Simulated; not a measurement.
**TiC: response to strain**

The reference is TiC in the rock salt structure (space group Fm-3m, No. 225; a = 4.333 Å; relaxed with 0.1 eV smearing). Axes: x, y, z lie along the cube axes.

Strains are applied to the cell and any free atomic positions relax; under biaxial strain the out-of-plane vector relaxes too.

Level of theory: PBE, PAW, cutoff 420 eV, no SOC.

Notes on the quantities. pressure: mean of the normal stresses, compression positive; energy relative to the base: free energy F.

| variant | volume per atom | pressure | energy relative to the base |
|---|---|---|---|
| base | 10.17 Å³ | 0.0 GPa | 0 meV/atom |
| biaxial strain −2.50 %, plane normal [111], relaxed out of plane | 9.81 Å³ | 9.8 GPa | +22 meV/atom |
| biaxial strain −2.08 %, plane normal [111], relaxed out of plane | 9.87 Å³ | 8.0 GPa | +15 meV/atom |
| biaxial strain −1.67 %, plane normal [111], relaxed out of plane | 9.93 Å³ | 6.3 GPa | +9.8 meV/atom |
| biaxial strain −1.25 %, plane normal [111], relaxed out of plane | 9.99 Å³ | 4.7 GPa | +5.4 meV/atom |
| biaxial strain −0.83 %, plane normal [111], relaxed out of plane | 10.05 Å³ | 3.0 GPa | +2.4 meV/atom |
| biaxial strain +0.42 %, plane normal [111], relaxed out of plane | 10.23 Å³ | -1.5 GPa | +0.6 meV/atom |
| biaxial strain +1.25 %, plane normal [111], relaxed out of plane | 10.35 Å³ | -4.3 GPa | +5.2 meV/atom |
| biaxial strain +2.08 %, plane normal [111], relaxed out of plane | 10.47 Å³ | -6.9 GPa | +14 meV/atom |
| biaxial strain +2.50 %, plane normal [111], relaxed out of plane | 10.53 Å³ | -8.1 GPa | +20 meV/atom |

Stability against distortions was not tested. All final runs are without spin polarisation.
